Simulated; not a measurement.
## F on the (100) surface of silicon (2x1 dimers with F on every atom; a constructed slab, bottom: monofluoride dimers), one in a cell of 60 Å², started at the site 'hollow F-F-F-F over Si at depth 4.0 Å'

Level of theory: PBE (plane waves to 420 eV, PAW).

Slab: 41 atoms, 12.3 Å thick at the start with caps and adatoms under the adsorbate (thin: gaps and levels are the slab's own); k 3x3x1, smearing 0.01 eV, dipole-corrected; 20 atoms held, the rest relaxed; start symmetry kept, larger cells not searched; spin-polarised, no spin-orbit, no U, no dispersion correction. The slab shows no gap over 0.04 eV on its mesh. The starting moment vanished. At the end it is bonded to Si. In PBE this state lies 0.40 eV over the lowest of the starts that converged ('top F', where the adsorbate broke or entered a bond of the host).

```json
{
  "energy of the end state, in which the adsorbate ended below the top plane of the host, against ½ F2(g)": "-228 kJ/mol",
  "change_of_the_step_from_the_bottom_to_the_top_vacuum_level_against_the_clean_slab": "0.44 eV",
  "energy_released_by_relaxation": "2.96 eV",
  "height of the binding atom over the mean of the host atoms within 0.3 Å of the top one": "-108.5 pm",
  "largest_move_of_a_host_atom": "0.65 Å"
}
```

A negative adsorption energy means that the adsorbate is more stable on the surface than in its reference.
